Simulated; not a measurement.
What Te → I does to HgTe

Take HgTe in the zinc blende structure (space group F-43m, No. 216; a = 6.651 Å) as the base.

One thing is altered: every Te is replaced by I; the structure is relaxed again.

All numbers come from DFT with PBE, PAW potentials and a 420 eV plane-wave cutoff, spin-orbit coupling left out, earlier PAW set. Γ-centred 11×11×11 mesh, Fermi–Dirac width 0.05 eV, for the changed cell.

The density shrinks by 1.85 g/cm³, from 7.41 g/cm³ to 5.56 g/cm³ and the lattice parameter a goes up by 0.665 Å, from 6.651 Å to 7.316 Å. The space group remains F-43m (No. 216) and the shortest interatomic distance grows by 0.288 Å (2.880 Å → 3.168 Å). The band gap stays zero.

Spin-orbit coupling, missing from the scalar runs, can matter with Hg and Te. No phonon test of stability was made. As relaxed here, HgI is a hypothetical phase, not in the database extracts checked. The final runs are not spin-polarised. An odd electron count without spin: HgI. A zero or small gap of HgTe can be the functional's error rather than a property of the material.
